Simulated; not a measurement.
## BaZrO3, response to strain

The parent structure is BaZrO3 in the cubic perovskite structure (space group Pm-3m, No. 221).

```yaml
crystal:
  lattice:
    - [4.22716, 0.00000, 0.00000]
    - [0.00000, 4.22716, 0.00000]
    - [0.00000, 0.00000, 4.22716]
  atoms:
    - { symbol: Ba, position: [0.00000, 0.00000, 0.00000] }
    - { symbol: Zr, position: [0.50000, 0.50000, 0.50000] }
    - { symbol: O, position: [0.50000, 0.00000, 0.50000] }
    - { symbol: O, position: [0.00000, 0.50000, 0.50000] }
    - { symbol: O, position: [0.50000, 0.50000, 0.00000] }
```

Strains are applied to the cell and any free atomic positions relax.

Method: PBE/PAW, spin-orbit coupling left out.

Candidates:
(a) isotropic strain +1.80 %
(b) isotropic strain +3.00 %
(c) isotropic strain +2.40 %
(d) isotropic strain +1.20 %
(e) isotropic strain +0.60 %

Notes on the quantities. energy relative to the base: free energy F.

Order them by energy relative to the base, highest first.

(b) isotropic strain +3.00 % (+52 meV/atom), (c) isotropic strain +2.40 % (+34 meV/atom), (a) isotropic strain +1.80 % (+19 meV/atom), (d) isotropic strain +1.20 % (+8.7 meV/atom), (e) isotropic strain +0.60 % (+2.2 meV/atom)

Stability against distortions was not tested.
